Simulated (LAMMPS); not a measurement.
Mo (bcc) at 300 K and zero pressure, started from the crystal, with several potentials, in cells of their own sizes.

The levels:
- MEAM MoCoNiVFeAlCr_2nn.meam: classical MD, pair style meam, file MoCoNiVFeAlCr_2nn.meam (LAMMPS); Wang, J., Kwon, H., Kim, H.S. et al. A neural network model for high entropy alloy design. npj Comput Mater 9, 60 (2023).
- MEAM library.meam-Mo: classical MD, pair style meam, file library.meam (library.meam-Mo) (LAMMPS); Baskes, Phys Rev B, 46, 2727-2742 (1992)
- SNAP Mo_Chen_PRM2017.snap: MD with a machine-learned potential, pair style snap, file Mo_Chen_PRM2017.snap (LAMMPS)
- SNAP Mo_Zuo_JPCA2020.quadratic.snap: MD with a machine-learned potential, pair style snap, file Mo_Zuo_JPCA2020.quadratic.snap (LAMMPS); Y. Zuo, C. Chen, X, Li, Z. Deng, Y. Chen, J. Behler, G. Csányi, A. V. Shapeev, A. P. Thompson, M. A. Wood, S. P. Ong, "Performance and Cost Assessment of Machine Learning Interatomic Potentials" J. Phys. Chem. A 124, 4, 731-745 (2020)
- SNAP Mo_Zuo_JPCA2020.snap: MD with a machine-learned potential, pair style snap, file Mo_Zuo_JPCA2020.snap (LAMMPS); Y. Zuo, C. Chen, X, Li, Z. Deng, Y. Chen, J. Behler, G. Csányi, A. V. Shapeev, A. P. Thompson, M. A. Wood, S. P. Ong, "Performance and Cost Assessment of Machine Learning Interatomic Potentials" J. Phys. Chem. A 124, 4, 731-745 (2020)

```csv
potential,state,volume,first peak of g(r),coordination number,mean phonon frequency,rough cost (ms per atom and simulated ps)
MEAM MoCoNiVFeAlCr_2nn.meam,crystal; no diffusion seen in 30 ps,15.6584 ± 0.0001 Å³/atom,"2.73 Å, height 10.0",14.0 (counted to 3.82 Å),7.0 THz,3 to 10
MEAM library.meam-Mo,crystal; no diffusion seen in 30 ps,15.7416 ± 0.0002 Å³/atom,"2.73 Å, height 7.4",8.1 (counted to 2.98 Å),5.1 THz,1 to 3
SNAP Mo_Chen_PRM2017.snap,crystal; no diffusion seen in 9.0 ps,15.8827 ± 0.0009 Å³/atom,"2.74 Å, height 8.6",8.0 (counted to 2.98 Å),5.7 THz,100 to 300
SNAP Mo_Zuo_JPCA2020.quadratic.snap,crystal; no diffusion seen in 9.0 ps,16.017 ± 0.001 Å³/atom,"2.75 Å, height 8.3",8.0 (counted to 2.98 Å),5.5 THz,30 to 100
SNAP Mo_Zuo_JPCA2020.snap,crystal; no diffusion seen in 9.0 ps,15.9698 ± 0.0007 Å³/atom,"2.74 Å, height 8.5",8.0 (counted to 2.98 Å),5.7 THz,100 to 300
```

Costs are rough: whole-run CPU time with set-up and analysis, from shared machines, in bands a factor of about three wide.

Caution: the potential MEAM library.meam-Mo is a first-neighbour MEAM set with a 4 Å cutoff, used here without a parameter file and away from the static properties it was fitted to.

States go by the mean squared displacement: a species diffuses where it passes 1.5 Å², still rises and gives D over 1e-6 cm²/s; a crystal has left its structure where atoms lie 0.35 Å off their sites on average or a cubic box changes its shape by 3 %, or the axial ratios of another lie 8 % off the starting cell's, which the potential's own relaxation can also do.

The coordination number of 14 takes in the first two shells of bcc (8 + 6 neighbours), and those near 8 the first alone: the structure is the same.

Errors shown are sampling errors alone.
